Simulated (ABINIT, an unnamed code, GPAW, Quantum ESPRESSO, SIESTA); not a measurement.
## Mo (Im-3m, 1 atom in the cell) computed with different codes at matched settings

Self-consistent single point.

```yaml
crystal:
  lattice:
    - [-1.57500, 1.57500, 1.57500]
    - [1.57500, -1.57500, 1.57500]
    - [1.57500, 1.57500, -1.57500]
  atoms:
    - { symbol: Mo, position: [0.00000, 0.00000, 0.00000] }
```

Shared settings, as the unnamed code writes them: kpoints.mp_grid.grid = 10 10 10; scf.occupations.method = gaussian; scf.occupations.width = 0.0037 Ry. Potentials and cutoffs stand in the table.

| code | model | pressure (GPa) | cutoff |
|---|---|---|---|
| SIESTA | LDA PW92, numerical atomic orbitals DZP, PseudoDojo LDA standard norm-conserving potentials (rewritten from UPF to PSML) | -11.69 | grid 350 Ry |
| GPAW | LDA (Perdew-Wang 92), GPAW PAW datasets LDA (gpaw-data 1.0.1) | -11.54 | 600 eV |
| ABINIT | LDA (PW92), PAW (JTH v2.0 LDA PAW) | -10.32 | 20 Ha |
| unnamed code | LDA (PW92), default PAW files made with PBE | -10.66 | default |
| Quantum ESPRESSO | LDA (PZ), PSlibrary ultrasoft (LDA, semicore) pseudopotentials | -11.23 | 55 Ry |

On the unnamed code's run: spin polarisation is off.

The spread over the programs that give each value: pressure within 1.37 GPa.

SIESTA uses small atom-centred bases, whose incompleteness enters pressures, forces and empty levels differently from a plane-wave cutoff. The unnamed code's pressure is given at a fixed set of plane waves, as the other plane-wave codes print theirs. The same LDA comes in different parametrisations, which differ slightly.

The starting cell has typed, rounded lattice constants, without a prior relaxation at this level.

Left out of this page: Elk and FLEUR (not drawn, or without a comparable value).

Keys are those of the unnamed code.
